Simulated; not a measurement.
```yaml
crystal:
  lattice:
    - [3.07874, 0.00000, 0.00000]
    - [0.00000, 3.07874, 0.00000]
    - [1.53937, 1.53937, 2.17699]
  atoms:
    - { symbol: Si, position: [0.75000, 0.25000, 0.50000] }
    - { symbol: C, position: [0.00000, 0.00000, 0.00000] }
```

Space group of this cell: F-43m, zinc blende. The cell is taken as given.

The current runs along the normal of the first two printed vectors, the (001) plane. Mid-gap κ is the slowest decay over a 10 × 10 mesh of wavevectors across the current, read at the sampled energy nearest to mid-gap (steps of 0.08 to 0.1 eV), so its differences of a few thousandths partly reflect that energy grid. All runs by the program, plane waves and PAW, without spin-orbit coupling; the base is r2SCAN.

```json
[
 {"run": "base", "mean pressure (GPa)": "0.4", "gap (eV)": "1.71", "mid-gap κ (1/Å)": "0.210"},
 {"run": "all lengths scaled by 0.98", "mean pressure (GPa)": "15.9", "gap (eV)": "…", "mid-gap κ (1/Å)": "…"},
 {"run": "all lengths scaled by 1.02", "mean pressure (GPa)": "-11.7", "gap (eV)": "1.75", "mid-gap κ (1/Å)": "0.214"},
 {"run": "lda in place of r2scan", "mean pressure (GPa)": "-3.8", "gap (eV)": "1.32", "mid-gap κ (1/Å)": "0.186"},
 {"run": "lengths across the current scaled by 0.98, ions clamped", "mean pressure (GPa)": "10.3", "gap (eV)": "1.57", "mid-gap κ (1/Å)": "…"},
 {"run": "lengths across the current scaled by 1.02, ions clamped", "mean pressure (GPa)": "-8.0", "gap (eV)": "1.53", "mid-gap κ (1/Å)": "0.218"},
 {"run": "lengths along the current scaled by 0.97, ions clamped", "mean pressure (GPa)": "7.7", "gap (eV)": "…", "mid-gap κ (1/Å)": "…"},
 {"run": "lengths along the current scaled by 1.03, ions clamped", "mean pressure (GPa)": "-6.1", "gap (eV)": "1.57", "mid-gap κ (1/Å)": "0.208"},
 {"run": "pbesol in place of r2scan", "mean pressure (GPa)": "0.4", "gap (eV)": "1.24", "mid-gap κ (1/Å)": "0.180"}
]
```

Question: Complete the blanks.

Answer: 
- all lengths scaled by 0.98, gap (eV): 1.67
- all lengths scaled by 0.98, mid-gap κ (1/Å): 0.206
- lengths across the current scaled by 0.98, ions clamped, mid-gap κ (1/Å): 0.204
- lengths along the current scaled by 0.97, ions clamped, gap (eV): 1.36
- lengths along the current scaled by 0.97, ions clamped, mid-gap κ (1/Å): 0.216
